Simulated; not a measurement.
BP (R3m), r2SCAN with spin-orbit coupling, rigid bands: Condition of this run: biaxial stress in (111) of -8 GPa (compression positive) (the target of the relaxation). band gap 1.30 eV, N_c = 4.74e19 cm⁻³ and N_v = 6.68e18 cm⁻³ at 300 K, conductivity masses of 0.331 mₑ (electrons) and 0.327 mₑ (holes), both averaged over directions. Under this stress the holes are much lighter along [111] than in the (111) plane. Take k_BT = 0.02585 eV.

Problem. A film of it is 3 nm thick. Estimate the confinement energies in an infinite well from the averaged masses.

Solution. ħ²π²/(2m t²) = 0.376 eV·nm²/(m/mₑ × t²) gives 126 meV for electrons and 128 meV for holes, so the gap would widen to about 1.55 eV. Finite barriers and nonparabolic bands lower this, and with several valleys or bands the heaviest mass along the normal sets the lowest level, not this average. In a film with its normal along [111], the light hole mass in that direction would raise the holes' confinement energy well above this estimate.

Problem. What thermal injection velocity √(2k_BT/πm) limits a ballistic channel?

Solution. 9.35e6 cm/s for electrons and 9.41e6 cm/s for holes, a ratio of √(m_h/m_e) = 0.994, for dilute carriers with the averaged masses. For transport in the (111) plane the holes are heavier and so slower than this.

Problem. What built-in voltage has an abrupt junction with N_A = 1e16 and N_D = 1e17 cm⁻³, all dopants ionised?

Solution. V_bi = E_g/e − (k_BT/e) ln(N_c N_v/(N_A N_D)) = 1.30 − 0.02585 × 12.67 = 0.97 V. It follows the computed gap one for one.

Rigid, parabolic bands with the computed gap; masses take one relaxation time for all states. Geometry: cell and atoms relaxed with PBEsol.
